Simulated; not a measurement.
Consider HfS$_{2}$ in the CdI2 type structure (space group P-3m1, No. 164; a = 3.6057 Å, c = 5.7676 Å; layered, stacked along the Cartesian z axis). Axes: x lies along a and z along c of the hexagonal cell.

All numbers come from PBE-D3(BJ) (plane waves to 420 eV, PAW, no SOC).

For the base:

The band gap is 0.85 eV.

One thing is altered: uniaxial strain ε_xx = +1.00 %, all other strain components held at zero, atoms relaxed at fixed cell.

Question: How does this affect the stress?

Answer: The stress (xx, yy, zz, yz, xz, xy; compression positive) comes out as (-1.40, -0.24, -0.06, 0.06, 0.00, 0.00) GPa.

Question: Estimate the effect on the band gap.

Answer: The band gap grows by 0.03 eV to 0.88 eV.

Spin-orbit coupling, missing from the scalar runs, can matter with Hf. Stability against distortions was not tested.

The program is a quantum-chemistry and plane-wave code.
